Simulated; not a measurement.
Start of a relaxation of fcc Au (1 1 1) on alpha Ga2O3 (0 0 1) (film strained to the substrate, started from cuts of the bulks and a machine-learned relaxation), prepared with a machine-learned potential:

```yaml
crystal:
  lattice:
    - [5.05783, 0.00000, -0.00717]
    - [-2.52892, 4.38021, -0.00727]
    - [0.80706, -1.52286, 25.80699]
  atoms:
    - { symbol: Ga, position: [0.99791, 0.07492, 0.23112] }
    - { symbol: Ga, position: [0.66180, 0.37394, 0.13665] }
    - { symbol: Ga, position: [0.33052, 0.73303, 0.20770] }
    - { symbol: Ga, position: [0.66642, 0.43113, 0.29424] }
    - { symbol: O, position: [0.68869, 0.05556, 0.17482] }
    - { symbol: O, position: [0.30490, 0.36202, 0.17483] }
    - { symbol: O, position: [0.63547, 0.75447, 0.26307] }
    - { symbol: O, position: [0.33092, 0.05519, 0.26307] }
    - { symbol: O, position: [0.03020, 0.44989, 0.26308] }
    - { symbol: O, position: [0.99511, 0.74578, 0.17484] }
    - { symbol: Ga, position: [0.67040, 0.47226, 0.40574] }
    - { symbol: Ga, position: [0.33395, 0.77368, 0.31927] }
    - { symbol: Ga, position: [0.00259, 0.13011, 0.38239] }
    - { symbol: Ga, position: [0.33980, 0.83207, 0.47674] }
    - { symbol: O, position: [0.36497, 0.45046, 0.35046] }
    - { symbol: O, position: [0.97021, 0.75503, 0.35046] }
    - { symbol: O, position: [0.31254, 0.15004, 0.43873] }
    - { symbol: O, position: [0.00598, 0.45993, 0.43874] }
    - { symbol: O, position: [0.69636, 0.84349, 0.43872] }
    - { symbol: O, position: [0.66954, 0.14975, 0.35045] }
    - { symbol: Ga, position: [0.32676, 0.68609, 0.07838] }
    - { symbol: Ga, position: [0.00704, 0.17096, 0.49148] }
    - { symbol: Ga, position: [0.67532, 0.52043, 0.53516] }
    - { symbol: Ga, position: [0.99469, 0.03530, 0.12199] }
    - { symbol: O, position: [0.03600, 0.86301, 0.52588] }
    - { symbol: O, position: [0.65990, 0.15595, 0.52583] }
    - { symbol: O, position: [0.96603, 0.34331, 0.08757] }
    - { symbol: O, position: [0.67331, 0.67460, 0.08759] }
    - { symbol: O, position: [0.34193, 0.05053, 0.08765] }
    - { symbol: O, position: [0.32896, 0.53191, 0.52583] }
    - { symbol: Au, position: [0.56744, 0.12350, 0.66913] }
    - { symbol: Au, position: [0.23338, 0.45671, 0.66889] }
    - { symbol: Au, position: [0.90107, 0.79069, 0.66863] }
    - { symbol: Au, position: [0.90980, 0.16336, 0.76112] }
    - { symbol: Au, position: [0.57636, 0.49680, 0.76098] }
    - { symbol: Au, position: [0.24284, 0.82988, 0.76108] }
    - { symbol: Au, position: [0.25599, 0.20846, 0.85622] }
    - { symbol: Au, position: [0.92311, 0.54194, 0.85625] }
    - { symbol: Au, position: [0.58936, 0.87463, 0.85620] }
    - { symbol: Au, position: [0.59405, 0.24324, 0.94771] }
    - { symbol: Au, position: [0.26086, 0.57706, 0.94850] }
    - { symbol: Au, position: [0.92749, 0.91063, 0.94803] }
```

Method: PBE (plane waves to 420 eV, PAW). Spin–orbit coupling is left out; the runs are not spin-polarised. Its k-point mesh 6×6×1, Fermi–Dirac width 0.05 eV.

Held fixed: cell quantities a, b, gamma; free forces relaxed under 0.04 eV/Å.

What does it relax into, and how much energy is released?

The energy falls by 0.610 eV, and the end has space group P1.

```yaml
crystal:
  lattice:
    - [5.05728, -0.00091, 0.07457]
    - [-2.52944, 4.37934, 0.07108]
    - [1.22218, -0.82388, 24.29886]
  atoms:
    - { symbol: Ga, position: [0.04812, 0.12063, 0.22673] }
    - { symbol: Ga, position: [0.74453, 0.45027, 0.12586] }
    - { symbol: Ga, position: [0.38901, 0.78656, 0.20143] }
    - { symbol: Ga, position: [0.69523, 0.45722, 0.29392] }
    - { symbol: O, position: [0.75909, 0.12178, 0.16672] }
    - { symbol: O, position: [0.37590, 0.42478, 0.16671] }
    - { symbol: O, position: [0.67482, 0.79034, 0.26061] }
    - { symbol: O, position: [0.37019, 0.09097, 0.26063] }
    - { symbol: O, position: [0.06960, 0.48569, 0.26057] }
    - { symbol: O, position: [0.06261, 0.80927, 0.16675] }
    - { symbol: Ga, position: [0.65978, 0.46209, 0.41298] }
    - { symbol: Ga, position: [0.35402, 0.79150, 0.32054] }
    - { symbol: Ga, position: [0.00089, 0.12769, 0.38789] }
    - { symbol: Ga, position: [0.30406, 0.79875, 0.48869] }
    - { symbol: O, position: [0.37398, 0.45826, 0.35383] }
    - { symbol: O, position: [0.97936, 0.76285, 0.35380] }
    - { symbol: O, position: [0.28908, 0.12728, 0.44768] }
    - { symbol: O, position: [0.98640, 0.44041, 0.44779] }
    - { symbol: O, position: [0.67298, 0.82427, 0.44773] }
    - { symbol: O, position: [0.67892, 0.15773, 0.35385] }
    - { symbol: Ga, position: [0.43109, 0.77995, 0.05627] }
    - { symbol: Ga, position: [0.96650, 0.13296, 0.50336] }
    - { symbol: Ga, position: [0.61761, 0.46902, 0.55831] }
    - { symbol: Ga, position: [0.08212, 0.11639, 0.11119] }
    - { symbol: O, position: [0.98134, 0.81379, 0.54090] }
    - { symbol: O, position: [0.60868, 0.10888, 0.54109] }
    - { symbol: O, position: [0.06690, 0.43557, 0.07384] }
    - { symbol: O, position: [0.77279, 0.76838, 0.07328] }
    - { symbol: O, position: [0.43955, 0.14070, 0.07305] }
    - { symbol: O, position: [0.27614, 0.48086, 0.54131] }
    - { symbol: Au, position: [0.56759, 0.12754, 0.65761] }
    - { symbol: Au, position: [0.23632, 0.45957, 0.65752] }
    - { symbol: Au, position: [0.89834, 0.78999, 0.65774] }
    - { symbol: Au, position: [0.87222, 0.13027, 0.75753] }
    - { symbol: Au, position: [0.53742, 0.46255, 0.75832] }
    - { symbol: Au, position: [0.20455, 0.79648, 0.75768] }
    - { symbol: Au, position: [0.17293, 0.13100, 0.85708] }
    - { symbol: Au, position: [0.84030, 0.46434, 0.85698] }
    - { symbol: Au, position: [0.50760, 0.79964, 0.85644] }
    - { symbol: Au, position: [0.47673, 0.13365, 0.95719] }
    - { symbol: Au, position: [0.14642, 0.47084, 0.95684] }
    - { symbol: Au, position: [0.80827, 0.80102, 0.95698] }
```
